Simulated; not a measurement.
A geometry from early in the relaxation of the (100) surface of rock-salt TiC, Mg on all Ti sites of the top plane (bottom of the slab: a bare face, its two planes held).

Host crystal: rock-salt TiC, a metal or without a clear band gap (PBE).

```
CELL_PARAMETERS angstrom
      3.06391     0.00000     0.00000
      0.00000     3.06391     0.00000
      0.00000     0.00000    27.00000
ATOMIC_POSITIONS crystal
  C  0.00000 0.00000 0.30151
  Ti 0.50000 0.50000 0.30151
  C  0.50000 0.50000 0.38175
  Ti 0.00000 0.00000 0.38175
  C  0.00000 0.00000 0.46167
  Ti 0.50000 0.50000 0.46191
  C  0.50000 0.50000 0.54222
  Ti 0.00000 0.00000 0.54191
  C  0.00000 0.00000 0.62217
  Ti 0.50000 0.50000 0.62304
  C  0.50000 0.50000 0.70109
  Mg 0.00000 0.00000 0.70216
```

Slab: 12 atoms, 10.7 Å thick at the start; k 12x12x1, smearing 0.1 eV, dipole-corrected; one frame; held to the start's symmetry, so lower structures may exist; no spin, no spin-orbit, no U.

Which of the free atoms feel forces over three tenths of the largest in PBE, and what are they? Held atoms (counted from 1): 1, 2, 3, 4.



| atom | Fx (eV/Å) | Fy | Fz |
|---|---|---|---|
| Mg12 | 0.00 | 0.00 | 1.10 |
| C9 | 0.00 | 0.00 | -1.01 |
| Ti10 | 0.00 | 0.00 | -0.45 |
| C11 | 0.00 | 0.00 | 0.39 |
